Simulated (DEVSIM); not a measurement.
System: abrupt CdTe p-n junction, at 350 K.

| layer (left to right) | material | thickness (μm) | Nd (cm⁻³) | Na (cm⁻³) | τn (s) | τp (s) |
|---|---|---|---|---|---|---|
| 1 | CdTe | 5.00 | - | 1.6e17 | 3.4e-9 | 3.4e-9 |
| 2 | CdTe | 17.0 | 1.4e15 | - | 3.4e-9 | 3.4e-9 |

Left contact: ohmic. Right contact: ohmic. Voltage is applied to the left contact. Recombination: SRH at mid-gap, radiative. Mobility is constant in doping. Where it depends on doping, it is μmin + (μ − μmin)/(1 + (N/Nref)^α).

The device is made up for the run: typed textbook-type constants, with dimensions and the other settings drawn at random. Values at 300 K; Nc and Nv go as T^1.5, mobilities as T to minus their exponent, the gap by Varshni's rule with the affinity fixed. The table also holds parameters that only a changed run uses.

```csv
parameter,CdTe
gap (eV),1.5
affinity (eV),4.28
permittivity,10.2
Nc (cm⁻³),8e17
Nv (cm⁻³),1.8e19
μn (cm²/Vs),1000
μp (cm²/Vs),80
"μn,min",100
"μp,min",10
"Nref,n",1e17
"Nref,p",1e17
αn,0.6
αp,0.6
T exponent of μn,1.7
T exponent of μp,1.5
B (cm³/s),1e-10
Cn (cm⁶/s),1e-30
Cp (cm⁶/s),1e-30
Varshni α (eV/K),0.00031
Varshni β (K),108
```

Model (solved in DEVSIM): 1D drift-diffusion, Boltzmann statistics, complete ionisation; no tunnelling, impact ionisation, image-force lowering or self-heating.

Base results: dark forward voltage at 1 A/cm² (V) 0.949.

What follows from this one change: thickness of layer 2 17 → 85 μm?

dark forward voltage at 1 A/cm² 0.949 → 0.990 V.

What follows from this one change: minority lifetime in layer 2 3.4e-09 → 1e-07 s?

dark forward voltage at 1 A/cm² 0.949 → 1.004 V.
